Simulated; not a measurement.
For BeS (model structure, started from the MnP type, Pnma, No. 62, 8 atoms in the cell), PBEsol (plane waves, PAW) gives:

volume per atom: 15.34 Å³/atom
formation enthalpy: -0.987 eV/atom

Q: What does PBE-D3(BJ) (plane waves, PAW) give for the same quantities?

A: 
- equilibrium volume per atom: 14.85 Å³/atom (decreases by 3.2 %)
- formation enthalpy: -0.963 eV/atom (moves by +0.024 eV/atom)

Changes are worked out from the printed values.

Unless a cell is named, each level is at its own relaxed cell (PBEsol 15.34, PBE-D3(BJ) 14.85 Å³/atom).

The program's density-functional and Hartree–Fock values are scalar-relativistic unless marked +SOC, with PAW data made under PBE.

A model structure was made by putting elements into a prototype or built by hand; it is no filed structure, need not be a known phase, and can be a saddle point held by its symmetry.

The program is an electronic-structure code.
